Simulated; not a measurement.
Consider a (001) superlattice of 6 layers of AlN and 6 of TiN (both in the rock salt type), in-plane lattice that of TiN strained by +3 %; the cell holds Al6N12Ti6 (AlN held in this type, which need not be the stable form).

Calculation: PBE (plane waves to 420 eV, PAW). Scalar-relativistic, without spin–orbit coupling; the runs are not spin-polarised. Its k-point mesh 12×12×2, Fermi–Dirac width 0.05 eV.

### Question
Predict its period.

### Answer
The period comes out as 24.29 Å. The in-plane lattice vector is 3.093 Å and the strain of bulk AlN held on this lattice, in plane and along the normal is +7.46 %, then -4.77 %. The strain of bulk TiN held on this lattice, in plane and along the normal comes out as +2.99 %, then -1.24 % and the band offsets is not given, since the middle of a layer isn't like its bulk (the averaged potential bends, or planes rumple or pair).
